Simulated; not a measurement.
zinc blende GaAs, (110) cell, strained to InP -2.0% (held in plane at the lattice of InP strained by -2 %): strain +1.67 and +1.58 % in plane, -0.73 % along the normal after relaxing.

```xyz
4
Lattice="4.1305 0.0000 0.0000 0.0000 5.8366 0.0000 0.0000 0.0000 4.0333" Properties=species:S:1:pos:R:3 pbc="T T T"
Ga     0.0000     0.0086     0.0000
As     2.0652     1.4505     0.0000
Ga     2.0652     2.9269     2.0166
As     0.0000     4.3688     2.0166
```

Values marked by level come from PBE (plane waves to 420 eV, PAW); r2SCAN (plane waves to 500 eV, PAW); HSE06 (plane waves to 420 eV, PAW). Geometries and values that name no level are of the first. Scalar-relativistic, without spin–orbit coupling; PBE gaps are too small against experiment. Its k-point mesh 8×5×8, Fermi–Dirac width 0.01 eV. HSE06 ran on meshes of its own (5×4×5); its edges and gaps are taken over the mesh and over extra points off it, mostly where PBE has its edges.

All levels ran on one geometry.

```tsv
level	mesh	gap (eV)	valence edge over the mean potential (eV)	conduction edge (eV)
PBE	8×5×8	under 0.05	–	–
r2SCAN	8×5×8	0.32	1.27	1.60
HSE06	5×4×5	0.69	1.12	1.81
```
